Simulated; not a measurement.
ZnCu2SnS4 under a change: uniaxial strain ε_xx = −3.00 %

Base system: ZnCu$_{2}$SnS$_{4}$ (space group I-4, No. 82; a = 5.468 Å, c = 10.935 Å). Axes: x, y, z lie along a, b, c of the conventional cell.

Now apply this change: uniaxial strain ε_xx = −3.00 %, all other strain components held at zero; the atoms relax in the strained cell.

The values are results of Kohn–Sham DFT with the PBE functional, run with PAW and 420 eV plane waves, no spin-orbit coupling, not measurements. Γ-centred 9×9×9 mesh, Fermi–Dirac width 0.05 eV.

The volume per atom falls by 0.613 Å³ to 19.82 Å³ and the space group goes from I-4 (No. 82) to C2 (No. 5). The shortest interatomic distance falls by 2.6 pm (231.7 pm → 229.1 pm) and the energy increases by 5.4 meV/atom. The pressure (mean of the normal stresses, compression positive) goes from zero to 2.2 GPa and the band gap changes from zero to 0.13 eV. The gap character comes out as direct at Γ and the valence-band top at Γ (three highest levels, from the VBM) amounts to 0.00, -0.01, -0.08 eV. The valley order (the lowest conduction-band minima on the path, energy above the VBM, named in the base's zone) becomes Γ 0.13 eV; X (0, 0, 1/2) 0.53 eV; X (1/2, 1/2, 0) 0.54 eV (base: Γ 0.05 eV; X (0, 0, 1/2) 0.47 eV) and the stress (xx, yy, zz, yz, xz, xy; compression positive) is (2.9, 1.9, 1.9, 0.0, 0.0, 0.0) GPa (rough).

Cost of the whole job for the changed cell (relaxation, final SCF and bands): very roughly 11 core-minutes.

Without a gap, meshes like the base's 9×9×9 leave anisotropic stresses uncertain by several tenths of a GPa, and small strain energies with them. No phonon test of stability was made. All final runs are without spin polarisation. Gaps under 0.05 eV, about the width of the smearing, are given as zero. The zero or small gap of ZnCu2SnS4 can change with the level of theory. k-point labels follow each cell's own Brillouin zone.
